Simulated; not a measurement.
Starting structure for a constructed model of the (111)A surface of zinc-blende ZnSe, Zn-terminated, 2x2 Al adatom at H3 (bottom of the slab: 2 H on 4 bottom sites).

```yaml
crystal:
  lattice:
    - [8.10981, 0.00000, 0.00000]
    - [-4.05491, 7.02331, 0.00000]
    - [0.00000, 0.00000, 29.50000]
  atoms:
    - { symbol: Se, position: [0.00000, 0.00000, 0.32798] }
    - { symbol: Se, position: [0.50000, 0.00000, 0.32798] }
    - { symbol: Se, position: [0.00000, 0.50000, 0.32798] }
    - { symbol: Se, position: [0.50000, 0.50000, 0.32798] }
    - { symbol: Zn, position: [0.33333, 0.16667, 0.35603] }
    - { symbol: Zn, position: [0.83333, 0.16667, 0.35603] }
    - { symbol: Zn, position: [0.33333, 0.66667, 0.35603] }
    - { symbol: Zn, position: [0.83333, 0.66667, 0.35603] }
    - { symbol: Se, position: [0.33333, 0.16667, 0.44021] }
    - { symbol: Se, position: [0.83333, 0.16667, 0.44021] }
    - { symbol: Se, position: [0.33333, 0.66667, 0.44021] }
    - { symbol: Se, position: [0.83333, 0.66667, 0.44021] }
    - { symbol: Zn, position: [0.16667, 0.33333, 0.46827] }
    - { symbol: Zn, position: [0.66667, 0.33333, 0.46827] }
    - { symbol: Zn, position: [0.16667, 0.83333, 0.46827] }
    - { symbol: Zn, position: [0.66667, 0.83333, 0.46827] }
    - { symbol: Se, position: [0.16667, 0.33333, 0.55244] }
    - { symbol: Se, position: [0.66667, 0.33333, 0.55244] }
    - { symbol: Se, position: [0.16667, 0.83333, 0.55244] }
    - { symbol: Se, position: [0.66667, 0.83333, 0.55244] }
    - { symbol: Zn, position: [0.00000, 0.00000, 0.58050] }
    - { symbol: Zn, position: [0.50000, 0.00000, 0.58050] }
    - { symbol: Zn, position: [0.00000, 0.50000, 0.58050] }
    - { symbol: Zn, position: [0.50000, 0.50000, 0.58050] }
    - { symbol: Se, position: [0.00000, 0.00000, 0.66467] }
    - { symbol: Se, position: [0.50000, 0.00000, 0.66467] }
    - { symbol: Se, position: [0.00000, 0.50000, 0.66467] }
    - { symbol: Se, position: [0.50000, 0.50000, 0.66467] }
    - { symbol: Zn, position: [0.33333, 0.16667, 0.69273] }
    - { symbol: Zn, position: [0.83333, 0.16667, 0.69273] }
    - { symbol: Zn, position: [0.33333, 0.66667, 0.69273] }
    - { symbol: Zn, position: [0.83333, 0.66667, 0.69273] }
    - { symbol: H, position: [0.00000, 0.00000, 0.27476] }
    - { symbol: H, position: [0.50000, 0.50000, 0.27476] }
    - { symbol: Al, position: [0.16667, 0.33333, 0.72524] }
```

These are PBE (plane waves to 420 eV, PAW) values and carry that method's errors.

Slab: 35 atoms, 13.3 Å thick at the start with caps and adatoms (thin: gaps and levels are the slab's own); k 3x3x1, smearing 0.025 eV, dipole-corrected; 8 atoms held, the rest relaxed; held to the start's symmetry, so lower structures may exist; spin-polarised, no spin-orbit, no U. Held atoms (counted from 1): 9, 10, 11, 12, 13, 14, 15, 16.

**Question.** Which atoms move most when this structure relaxes, how far, and what energy is gained?

**Answer.** the energy falls by 2.00 eV. The run ends with a moment of 1.0 μB a cell. In PBE it lies 0.02 eV a 1x1 cell over the lowest computed structure of the same composition (2x2 Al adatom at T4). Moves over a fifth of the largest (Å, atoms counted from 1):

```csv
atom,Δx,Δy,Δz
Zn32,0.06,-0.04,-0.70
Al35,-0.30,0.17,0.55
Zn30,-0.10,0.01,0.42
Zn31,-0.06,0.08,0.42
H33,0.06,-0.04,0.34
H34,0.06,-0.03,0.34
Se26,-0.09,0.05,0.30
Zn6,-0.23,0.13,0.00
Zn7,-0.23,0.13,0.00
Se1,-0.02,0.01,0.24
Se4,-0.02,0.01,0.24
Se2,0.02,-0.01,-0.22
Se3,0.02,-0.01,-0.22
Zn5,0.19,-0.11,0.01
Zn8,0.18,-0.11,0.00
Zn29,-0.18,0.10,0.01
Zn22,-0.01,0.00,0.18
```

Path of the relaxation:

```
step  E − E_final (eV)
----  ----------------
1                1.997
3                0.476
5                0.113
7                0.108
10               0.060
12               0.016
15               0.001
17               0.000
```
